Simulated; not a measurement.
One base run on GaCuSe2 (I-42d, 8 atoms in the cell) and variants with one or two settings moved

```
CELL_PARAMETERS angstrom
     -2.80053     2.80053     5.55350
      2.80053    -2.80053     5.55350
      2.80053     2.80053    -5.55350
ATOMIC_POSITIONS crystal
  Ga 0.25000 0.75000 0.50000
  Ga 0.50000 0.50000 0.00000
  Cu 0.75000 0.25000 0.50000
  Cu 0.00000 0.00000 0.00000
  Se 0.12122 0.12500 0.49622
  Se 0.87500 0.37122 0.99622
  Se 0.62878 0.62500 0.50378
  Se 0.37500 0.87878 0.00378
```

Base run A: PBE run with an electronic-structure code, self-consistent single point.

Its settings: basis.ecutwfc = 420 eV; kpoints.mp_grid.grid = 4 4 4; hamiltonian.xc = pbe; hamiltonian.pseudopotentials = {kind: paw}, with the files named one by one; scf.occupations.method = gaussian; scf.occupations.width = 0.1 eV.

The starting cell comes from a database of computed structures (which also holds hypothetical and non-ambient phases and stackings), without a prior relaxation at this level. Its lattice was rescaled by a random factor within 2.5 % of one. Spin polarisation is off. The program's pressure includes its estimate of the finite-basis (Pulay) stress. A gap is left out here, as mesh or smearing make it unsure.

ΔF is the free energy per atom less that of run A. A dash stands where there is no value to compare (another energy zero or no entropy term, no result, no spin, no clean gap, or a mesh too coarse for one). Absolute energies have different zeros for different potentials, functionals, Hubbard and dispersion terms and are not compared across them.

```json
[
 {"run": "A", "change": "base", "ΔF (meV/atom)": "0.00", "pressure (GPa)": "2.63", "largest force (eV/Å)": "0.157", "k-points": "13", "valence electrons": "128"},
 {"run": "B", "change": "1 x 1 x 2 supercell, mesh divided to match; kpoints.mp_grid.grid: 4 4 4 → 4 4 2", "ΔF (meV/atom)": "0.00", "pressure (GPa)": "2.63", "largest force (eV/Å)": "0.157", "k-points": "12", "valence electrons": "256"},
 {"run": "C", "change": "scf.occupations.method: gaussian → fixed; scf.occupations.width: 0.1 eV → default", "ΔF (meV/atom)": "0.03", "pressure (GPa)": "2.61", "largest force (eV/Å)": "0.155", "k-points": "13", "valence electrons": "128"},
 {"run": "D", "change": "hamiltonian.xc: pbe → lda; hamiltonian.pseudopotentials: {kind: paw}, with the files named one by one → {kind: paw} (the program's default PAW files); magnetization.noncollinear: default → true; magnetization.spin_orbit: default → true [LDA (PW92) with spin-orbit coupling]", "ΔF (meV/atom)": "–", "pressure (GPa)": "-3.11", "largest force (eV/Å)": "0.239", "k-points": "13", "valence electrons": "128"},
 {"run": "E", "change": "kpoints.mp_grid.grid: 4 4 4 → 3 3 3", "ΔF (meV/atom)": "4.4", "pressure (GPa)": "2.62", "largest force (eV/Å)": "0.144", "k-points": "6", "valence electrons": "128"},
 {"run": "F", "change": "crystal.symmetry.detect: default → false", "ΔF (meV/atom)": "0.00", "pressure (GPa)": "2.63", "largest force (eV/Å)": "0.157", "k-points": "36", "valence electrons": "128"},
 {"run": "G", "change": "scf.mixing.algorithm: default (the program chose MSR1) → msr1; scf.mixing.ndim: default → 12", "ΔF (meV/atom)": "0.00", "pressure (GPa)": "2.63", "largest force (eV/Å)": "0.157", "k-points": "13", "valence electrons": "128"},
 {"run": "H", "change": "scf.self_checks: default → high", "ΔF (meV/atom)": "0.00", "pressure (GPa)": "2.63", "largest force (eV/Å)": "0.157", "k-points": "13", "valence electrons": "128"},
 {"run": "I", "change": "scf.mixing.preconditioner: default (the program chose Resta) → resta; scf.mixing.eps_inf: default → 10", "ΔF (meV/atom)": "0.00", "pressure (GPa)": "2.63", "largest force (eV/Å)": "0.157", "k-points": "13", "valence electrons": "128"}
]
```

Run E against A: The free energy goes up by 4.4 meV/atom, the pressure moves little (2.63 to 2.62 GPa) and the largest force goes from 0.157 to 0.144 eV/Å.

Run D against A: The pressure goes from 2.63 to -3.11 GPa and the largest force goes from 0.157 to 0.239 eV/Å.

Keys are those of the program.
